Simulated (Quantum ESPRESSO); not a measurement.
Quantum ESPRESSO is run on LaAsO4 (P2_1/c, 24 atoms in the cell), and the run fails. The aim is a self-consistent single point with DFT, LDA (PZ), plane waves, GBRV 1.5 ultrasoft (LDA) pseudopotentials.

Input:

```fortran
&CONTROL
 calculation = 'scf',
 prefix = 'scf',
 outdir = './tmp',
 pseudo_dir = './',
 tprnfor = .true.,
 tstress = .true.,
/
&SYSTEM
 ibrav = 0,
 celldm(1) = 12.817139250,
 nat = 24,
 ntyp = 3,
 ecutwfc = 40,
 ecutrho = 200,
 occupations = 'fixed',
 nbnd = 84,
/
&ELECTRONS
 conv_thr = 1.0d-9,
 mixing_beta = 0.7,
/
ATOMIC_SPECIES
La   138.9055  la_lda_v1.uspp.F.UPF
As    74.9216  as_lda_v1.uspp.F.UPF
O     15.9990  o_lda_v1.2.uspp.F.UPF
ATOMIC_POSITIONS {crystal}
La    0.183310000    0.653680000    0.281970000
La    0.816690000    0.346320000    0.718030000
La    0.816690000    0.153680000    0.218030000
La    0.183310000    0.846320000    0.781970000
As    0.690930000    0.662880000    0.304340000
As    0.309070000    0.337120000    0.695660000
As    0.309070000    0.162880000    0.195660000
As    0.690930000    0.837120000    0.804340000
O     0.657590000    0.608530000    0.483280000
O     0.342410000    0.391470000    0.516720000
O     0.342410000    0.108530000    0.016720000
O     0.657590000    0.891470000    0.983280000
O     0.894120000    0.841000000    0.390700000
O     0.105880000    0.159000000    0.609300000
O     0.105880000    0.341000000    0.109300000
O     0.894120000    0.659000000    0.890700000
O     0.397660000    0.786120000    0.618440000
O     0.602340000    0.213880000    0.381560000
O     0.602340000    0.286120000    0.881560000
O     0.397660000    0.713880000    0.118440000
O     0.823080000    0.003100000    0.753970000
O     0.176920000    0.996900000    0.246030000
O     0.176920000    0.503100000    0.746030000
O     0.823080000    0.496900000    0.253970000
K_POINTS {automatic}
4 3 3  0 0 0
```

Output, abridged:

```
 %%%%%%%%%%%%%%%%%%%%%%%%%%%%%%%%%%%%%%%%%%%%%%%%%%%%%%%%%%%%%%%%%%%%%%%%%%%%%%
     Error in routine cell_base_init (1):
     ibrav=0: must read cell parameters
 %%%%%%%%%%%%%%%%%%%%%%%%%%%%%%%%%%%%%%%%%%%%%%%%%%%%%%%%%%%%%%%%%%%%%%%%%%%%%%

     stopping ...
```

Question: From the messages shown, name the fault and say what the input needs.

Answer: The fault is no cell vectors for a free lattice. A free lattice needs its vectors. To fix it, add a CELL_PARAMETERS card with the three vectors, taken from the source of the structure: the rest of the input doesn't determine them. The program stopped before any SCF iteration.

The sound input it was made from differs as follows (other fixes are possible):
```diff
+CELL_PARAMETERS {alat}
+   1.000000000     0.000000000     0.000000000
+   0.000000000     1.065128275     0.000000000
+  -0.736979579     0.000000000     1.001824243
```

With that input, the run converged in 16 iterations: free energy E − TS -14782.0543 eV; top of the valence band (on the code's own zero) 6.51 eV; gap on the k-point mesh 4.29 eV; pressure -1.61 GPa; largest force (vector length) 0.773 eV/Å (DFT, LDA (PZ), plane waves, GBRV 1.5 ultrasoft (LDA) pseudopotentials).

On the sound input: the starting cell comes from a database of computed structures (which also holds hypothetical and non-ambient phases and stackings), without a prior relaxation at this level. Its lattice was rescaled by a random factor within 2.5 % of one.
